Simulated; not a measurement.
## 3C silicon carbide: the defect Mn_Si

Computed with PBE, PAW (plane waves to 420 eV). The supercell holds 64 host sites (2×2×2 repeats of the unit cell), with a 2×2×2 shifted k-point sampling for the final energies. Site at the start: the Si site. Energies of charged states are corrected for periodic images (point charge plus alignment at distant sites). Dielectric constants: PBE linear response of the host. Host gap at this level: 1.37 eV. Finite-size and sampling errors can reach tenths of an eV here. Levels are measured in PBE's own, too narrow, gap. Spin–orbit coupling is left out, and no Hubbard U is applied to the open shells. Each state is the lowest found from its start.

Formation energies E_f are given with the Fermi level at the valence-band maximum. Chemical conditions: C-rich (Δμ(Si) = -0.41 eV, Δμ(Mn) = -0.16 eV, bounded by Mn23C6 (Fm-3m); only phases computed here count, gases as isolated molecules at 0 K); Si-rich (Δμ(Si) = 0.00 eV, Δμ(Mn) = -0.050 eV, bounded by Mn23C6 (Fm-3m); only phases computed here count, gases as isolated molecules at 0 K). No manganese silicide is among the competing phases. Silicides would hold the chemical potential of Mn lower, above all under Si-rich conditions, so the formation energies here are too low for equilibrium with them. Reference phases: Mn: fcc-type Mn, layered antiferromagnet, Si: silicon.

```tsv
charge	moment (μB)	largest move off a lattice site (Å)	image correction with alignment (eV)	E_f, C-rich (eV)	E_f, Si-rich (eV)	above the lowest spin state (eV)
+1	2.0	0.03	0.27	1.65	1.95	0.00
+1†	not spin-polarised	0.02	0.26	–	–	0.91
0†	3.0	0.06	0.00	2.63	2.93	0.00
0†	3.0	0.06	0.00	2.63	2.93	0.00
−1†	4.0	0.10	0.08	–	–	0.00
−1*	not spin-polarised	0.03	–	–	–	0.59
−2†	5.0	0.14	0.53	–	–	0.00
−2†	5.0	0.14	0.53	–	–	0.00
```

* At this level the carrier isn't localised at the defect: the added electron is spread over the host. Such a state is shallow or no state of the defect, and this cell gives it no level.

† Not settled in this cell, so no level is given: charge +1 without spin polarisation: a level filled in part; charge 0: a level filled in part, carriers not clearly localised; charge −1: carriers not clearly localised, level within 0.1 eV of a band edge or past it; charge −2: carriers not clearly localised, level within 0.1 eV of a band edge or past it.

Starting moments that weren't kept: charge 0 began with 1 μB and ended with 3.0; charge −2 began with 1 μB and ended with 5.0.
